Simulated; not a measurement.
Ag on monolayer 1H WS2, one in a 3x3 cell, energies for each (79.2 Å²). Energies are against an atom of fcc Ag, without zero-point or thermal terms; each row is named by its start.

Host crystal: monolayer 1H WS2, with a band gap (PBE, scalar-relativistic without spin-orbit coupling).

The numbers are results of PBE (plane waves to 420 eV, PAW), not measurements.

Slab: 28 atoms; k 2x2x1, smearing 0.01 eV, dipole-corrected; 1 atoms held, the rest relaxed; each run with such symmetry as its start has; spin-polarised, no spin-orbit, no U, no dispersion correction.

A negative adsorption energy means that the adsorbate is more stable on the surface than in its reference. Starts that drift may end in the same place. Heights count from the host atoms within 0.3 Å of the top one. Moments of ungapped slabs depend on the mesh.

```json
[
 {"starting site": "top S", "E_ads (eV)": "2.27", "height (Å)": "2.56", "nearest host atom (Å)": "S 2.57", "bonded to": "S", "change of the vacuum step (eV)": "-0.07", "lateral drift (Å)": "0.0", "moment (μB)": "1.0"},
 {"starting site": "over W at depth 1.6 Å", "E_ads (eV)": "2.21", "height (Å)": "2.15", "nearest host atom (Å)": "S 2.82", "bonded to": "3 S", "change of the vacuum step (eV)": "-0.31", "lateral drift (Å)": "0.0", "moment (μB)": "0.5"},
 {"starting site": "hollow S-S-S", "E_ads (eV)": "2.14", "height (Å)": "2.12", "nearest host atom (Å)": "S 2.79", "bonded to": "3 S", "change of the vacuum step (eV)": "-0.39", "lateral drift (Å)": "0.0", "moment (μB)": "0.5"},
 {"starting site": "bridge S-S (span 3.2 Å)", "E_ads (eV)": "2.14", "height (Å)": "2.14", "nearest host atom (Å)": "S 2.80", "bonded to": "3 S", "change of the vacuum step (eV)": "-0.38", "lateral drift (Å)": "0.9", "moment (μB)": "0.5"}
]
```
